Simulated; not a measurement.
Coverage and cell size: H on the 1x1 (110) surface of bcc W, one adsorbate a cell, in each cell the lowest of the starts that converged. Energies against ½ H2(g), without dispersion, zero-point or thermal terms; small cells hold the layer to their symmetry. A negative adsorption energy means that the adsorbate is more stable on the surface than in its reference.

All values below come from PBE (plane waves to 420 eV, PAW).

```
area an adsorbate, end state  atoms  E_ads (eV)  height (Å)  Δ work function (eV)                     rough cost
----------------------------  -----  ----------  ----------  --------------------  -----------------------------
7 Å², bonded to 3 W               5       -0.73        1.10                 -0.43  very roughly 100 core-seconds
14 Å², bonded to 3 W              9  (withheld)        1.08                 -0.16         roughly 5 core-minutes
29 Å², bonded to 3 W             17       -0.80        1.07                 -0.08         roughly 9 core-minutes
```

### Question
Complete the blanks.

### Answer

- 14 Å², bonded to 3 W, E_ads (eV): -0.79
